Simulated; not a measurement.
The reference is SiO2 in the CdI2 type structure (space group P-3m1, No. 164; a hypothetical phase, not in the database extracts checked; layered, stacked along the Cartesian z axis).

Space group P-3m1 (No. 164); a = b = 2.6699 Å, c = 4.5093 Å, α = β = 90.00°, γ = 120.00°

```json
[
 {"atom": "Si", "site": "1a", "symmetry": "-3m.", "x": "0.0000", "y": "0.0000", "z": "0.0000"},
 {"atom": "O", "site": "2d", "symmetry": "3m.", "x": "0.6667", "y": "0.3333", "z": "0.2022"}
]
```

Levels (PAW, earlier PAW set): PBEsol-D3(BJ) (420 eV, no SOC); HSE06 (420 eV, spin-orbit coupling left out).

Its gap is 6.28 eV with PBEsol-D3(BJ) and 8.36 eV with HSE06.

Now apply this change: the layers are restacked (one layer a cell, next layer shifted by a/√3 one way, start R-3m; a/√3 is a third of the long diagonal of a hexagonal layer's cell, and shifts in brackets are in units of the in-plane vectors) and relaxed.

With PBEsol-D3(BJ) the gap becomes 6.34 eV.

Problem. If the HSE06 correction stayed the same, what would the HSE06 gap be, and what does the HSE06 run give?

Solution. A rigid correction of about +2.1 eV gives about 8.4 eV. The HSE06 run gives 8.38 eV, so the correction carries over to within a few hundredths of an eV.

Single points use the geometry relaxed with PBEsol-D3(BJ). HSE06 gaps are upper bounds (no full band path). Whether these cells are dynamically stable was not tested.
